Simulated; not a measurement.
# Several settings converged on ZnTe (R3m, 2 atoms in the cell)

```
ZnTe
1.0
    0.00000     3.04085     3.04085
    3.04085     0.00000     3.04085
    3.04085     3.04085     0.00000
Zn Te
1 1
Direct
  0.00475   0.00475   0.00475
  0.25000   0.25000   0.25000
```

Base method: PBE, PAW files (plane waves).

Base settings: basis.ecutwfc = 30.9 Ry; kpoints.mp_grid.grid = 7 7 7; hamiltonian.xc = pbe; hamiltonian.pseudopotentials = {kind: paw} (the program's default PAW files); scf.occupations.method = fermi_dirac; scf.occupations.width = 0.0037 Ry.

The count of work is k-points × plane waves × bands × iterations; it is no time. 

**The cutoff for other potential files**

Level: DFT, PBE, plane waves, norm-conserving files (source: dft).

In this ladder: hamiltonian.pseudopotentials = {kind: nc, source: dft}.

The second cell is the first with its lattice scaled by 0.98.

The mesh stays at the base's, so the ladder's end is converged at best in this setting alone.

The first pressure column holds the program's estimate of the finite-basis (Pulay) stress, which hides part of the cutoff error; the other is without it.

Only quantities that move along the ladder and can be compared are tabulated.

| basis.ecutwfc | free energy less the last step's (meV/atom) | energy of the compressed cell less the first (meV/atom) | pressure (GPa) | pressure without the Pulay estimate (GPa) | largest difference of a force vector from the last step's (eV/Å) | count of work / last |
|---|---|---|---|---|---|---|
| 37.9 Ry | 54658.86 | 79.27 | 3.14 | -1152.57 | 0.107 | 0.12 |
| 46.3 Ry | 13768.01 | -4.96 | 0.67 | -443.87 | 0.061 | 0.16 |
| 58.8 Ry | 892.61 | 49.88 | 2.32 | -49.06 | 0.005 | 0.21 |
| 71.3 Ry | 17.44 | 43.02 | 2.39 | 0.59 | 0.000 | 0.28 |
| 84.2 Ry | 0.58 | 43.04 | 2.40 | 2.39 | 0.000 | 0.36 |
| 100.7 Ry | 0.37 | 43.03 | 2.40 | 2.39 | 0.000 | 0.46 |
| 126.1 Ry | 0.16 | 43.03 | 2.40 | 2.39 | 0.000 | 0.66 |
| 167.9 Ry | 0.00 | 43.03 | 2.40 | 2.40 | 0.000 | 1.0 |

Coarsest basis.ecutwfc that holds the forces within 0.005 eV/Å of the last step, with all finer ones: 71.3 Ry, at 0.28 of the last step's count of work; the step before is just past that limit.

Coarsest basis.ecutwfc that holds the pressure with the Pulay estimate within 0.1 GPa of the last step, with all finer ones: 58.8 Ry, at 0.21 of the last step's count of work; the step before is off by 1.7 GPa.

Coarsest basis.ecutwfc that holds the free energy within 2 meV/atom of the last step, with all finer ones: 84.2 Ry, at 0.36 of the last step's count of work; the step before is off by 17 meV/atom.

The energy difference between the two cells stays within 1 meV/atom of the last step's from 71.3 Ry on, the total only from 84.2 Ry on: much of the error is common to both cells and cancels.

At the lowest cutoff the pressure without the Pulay estimate lies 1150 GPa under the last step's, the usual sign of Pulay stress in an incomplete plane-wave basis.

**The relaxed cell against the cutoff**

On ZnTe (F-43m, 2 atoms in the cell): atoms on their sites.

In this ladder: relax = cell and atoms.

The mesh stays at the base's, so the ladder's end is converged at best in this setting alone.

Only quantities that move along the ladder and can be compared are tabulated.

| basis.ecutwfc | relaxed volume (Å³/atom) | relaxation steps |
|---|---|---|
| 18.4 Ry | 29.851 | 31 |
| 21.7 Ry | 29.743 | 13 |
| 26.1 Ry | 29.493 | 6 |
| 30.9 Ry | 29.523 | 4 |
| 37.1 Ry | 29.513 | 4 |
| 46.3 Ry | 29.515 | 4 |
| 61.7 Ry | 29.514 | 4 |

Coarsest basis.ecutwfc that holds the relaxed volume within 0.148 Å³/atom of the last step, with all finer ones: 26.1 Ry; the step before is off by 0.23 Å³/atom.

At the lowest cutoff the cell relaxes to a volume 1.1 % larger than at the highest. The program relaxes on a stress corrected for the finite basis.

On the base run: the starting cell has typed, rounded lattice constants, without a prior relaxation at this level. Its lattice was rescaled by up to half a per cent. One atom was moved a little off its site on purpose.

Left out of this page: 1 run of the series failed or unconverged.

Keys are those of the program.
